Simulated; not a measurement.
Band structure of a (001) slab of TiAl (cut from a parent of space group no. 123; 4 atoms in the cell).

```xyz
4
Lattice="2.8611 0.0000 0.0000 0.0000 2.8611 0.0000 0.0000 0.0000 20.0996" Properties=species:S:1:pos:R:3 pbc="T T T"
Ti     1.4305     1.4305     7.0000
Ti     1.4305     1.4305    11.0664
Al     0.0000     0.0000     9.0332
Al     0.0000     0.0000    13.0996
```

Computed with PBE (plane waves, PAW).

Settings: kpoints.mp_grid.grid = 8 8 1; hamiltonian.xc = pbe; hamiltonian.pseudopotentials = {kind: paw} (the program's default PAW files); scf.occupations.method = fermi_dirac; scf.occupations.width = 0.05 eV; kpoints.band_path.path = [[0.5, 0.5, 0.0], [0.0, 0.0, 0.0], [0.0, 0.5, 0.0], [0.5, 0.5, 0.0]]; kpoints.band_path.npoints = 8.

The starting cell comes from a database of computed structures (which also holds hypothetical and non-ambient phases and stackings), without a prior relaxation at this level. The slab is cut from that crystal, and its faces are unrelaxed. Its lattice was rescaled in the plane by a random factor within 2.5 % of one. Spin polarisation is off. The two faces of this cut differ, and no dipole correction was used.

Levels in eV from the Fermi level, bands 12 to 18:
```csv
point,12,13,14,15,16,17,18
M,-1.95,-0.91,-0.91,0.00,0.74,0.74,1.33
Γ,-2.71,-0.83,-0.74,-0.52,0.00,0.43,1.72
X,-3.03,-1.51,-0.85,-0.38,0.19,0.31,1.36
```

Bands cross the Fermi level along this path, so the cell is metallic at this level.

Keys are those of the program.
